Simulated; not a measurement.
**KMgF3: strain along the normal**

KMgF3 (cubic perovskite, Pm-3m, 12.717 Å³/atom at rest) under an equal strain ε in the (111) plane with the normal axis free, as in a coherent film. PBEsol in a plane-wave DFT program (PAW, default set), 420 eV, 8×8×8 Γ-centred mesh, Fermi-Dirac smearing 0.05 eV; ions are relaxed within the symmetry of each cell.

Here s stands for strain and y for normal strain.

```csv
strain (%),normal strain (%)
-1.00,0.65
-0.50,0.32
0.00,0.00
0.50,-0.30
1.00,-0.62
2.50,?
```

Fit y against s with a straight line, and predict the withheld value at s = 2.50.

Means: s 0, y 0.010. About the means, the sum of products is -1.5800 and the sum of squares of s is 2.5000; the slope is their ratio. Least squares gives y = 0.010 - 0.6320·s. Residuals (row less fit): 0.008, -0.006, -0.010, 0.006, 0.002; standard error 0.009 (degrees of freedom: 3). The slope, -0.63 ± 0.01, is the elastic response of the normal axis. At the withheld row, y = 0.010 - 0.6320 × 2.5 = -1.570%. The calculation gives -1.50%, 0.070% above the prediction (3.3 % of the range of y, the withheld value included). The row lies outside the fitted rows, so this is an extrapolation. From the scatter of the fitted rows alone, a prediction at this place has a standard error of 0.017%, so the miss is 4.1 times that.

One order more, fitted to all 11 runs of the series, follows each within 0.01, so the miss is the next term of a smooth law. The primitive cell can neither tilt nor turn polar against its symmetry, as such crystals can under strain. Rows are the converged runs of the series near zero and its far end; series whose fitted rows scatter by over a few per cent of the range, as at a crossing or softening among them, aren't shown in this form. Most that stay on the fit to the last digits aren't either.
